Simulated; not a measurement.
A computed series for TlI: response to strain

The reference is TlI in the CsCl type structure (space group Pm-3m, No. 221; a model cell).

```yaml
crystal:
  lattice:
    - [4.28610, 0.00000, 0.00000]
    - [0.00000, 4.28610, 0.00000]
    - [0.00000, 0.00000, 4.28610]
  atoms:
    - { symbol: Tl, position: [0.00000, 0.00000, 0.00000] }
    - { symbol: I, position: [0.50000, 0.50000, 0.50000] }
```

Cartesian axes are those of the cell as printed.

Strains are applied to the cell and any free atomic positions relax; under biaxial strain the out-of-plane vector relaxes too; under stress the whole cell relaxes.

Calculations: PBE (plane waves to 420 eV, PAW, spin-orbit coupling left out).

Notes on the quantities. energy relative to the base: free energy F.

```json
[
 {"variant": "base", "energy relative to the base": "0 meV/atom", "band gap": "1.82 eV", "space group": "Pm-3m (No. 221)"},
 {"variant": "biaxial strain +1.04 %, plane normal [001], relaxed out of plane", "energy relative to the base": "+1.0 meV/atom", "band gap": "1.84 eV", "space group": "P4/mmm (No. 123)"},
 {"variant": "biaxial strain +2.01 %, plane normal [001], relaxed out of plane", "energy relative to the base": "+3.5 meV/atom", "band gap": "1.81 eV", "space group": "P4/mmm (No. 123)"},
 {"variant": "biaxial strain −0.75 %, plane normal [110], relaxed out of plane", "energy relative to the base": "+0.3 meV/atom", "band gap": "1.79 eV", "space group": "Cmmm (No. 65)"},
 {"variant": "biaxial strain +1.22 %, plane normal [111], relaxed out of plane", "energy relative to the base": "+0.8 meV/atom", "band gap": "1.79 eV", "space group": "R-3m (No. 166)"},
 {"variant": "isotropic strain −3.75 %", "energy relative to the base": "+30 meV/atom", "band gap": "1.42 eV", "space group": "Pm-3m (No. 221)"},
 {"variant": "isotropic strain +2.16 %", "energy relative to the base": "+7.9 meV/atom", "band gap": "2.00 eV", "space group": "Pm-3m (No. 221)"},
 {"variant": "uniaxial strain ε_zz = −4.00 %", "energy relative to the base": "+6.6 meV/atom", "band gap": "1.59 eV", "space group": "P4/mmm (No. 123)"},
 {"variant": "uniaxial strain ε_zz = −0.41 %", "energy relative to the base": "+0.1 meV/atom", "band gap": "1.83 eV", "space group": "P4/mmm (No. 123)"},
 {"variant": "uniaxial stress, 8 GPa compression along z", "energy relative to the base": "+136 meV/atom", "band gap": "zero", "space group": "P4/mmm (No. 123)"}
]
```

A case with no gap was solved on a k-mesh chosen for an insulator, which is coarse for it. Spin-orbit coupling, missing from the scalar runs, can matter with I and Tl. Beyond what the load breaks, stability against distortions was not tested. All final runs are without spin polarisation. Under uniaxial stress, 8 GPa compression along z the cell changed shape so far that it is another structure. The zero or small gap of TlI under uniaxial stress, 8 GPa compression along z can change with the level of theory.

The program is a code for electronic structure.
